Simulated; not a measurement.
The parent structure is In$_{2}$HgTe$_{4}$ (space group I-4, No. 82; a = 6.231 Å, c = 12.405 Å). Axes: x, y, z lie along a, b, c of the conventional cell.

All numbers come from PBEsol, spin-orbit coupling left out.

Perturbation: uniaxial strain ε_zz = +2.25 %, all other strain components held at zero, atoms relaxed at fixed cell.

Task: Predict the stress tensor and what it implies for the stiffness.

Result: Stress of the strained cell less that of the base (GPa, compression positive):
```
  -0.44    0.00    0.00
   0.00   -0.44    0.00
   0.00    0.00   -0.85
```

Then −Δσ_ii/ε with ε = 0.0225 gives secant stiffness values (nonlinear terms included at this strain): C33 ≈ 38 GPa, C13 ≈ 19 GPa and C23 ≈ 19 GPa.

No phonon test of stability was made.
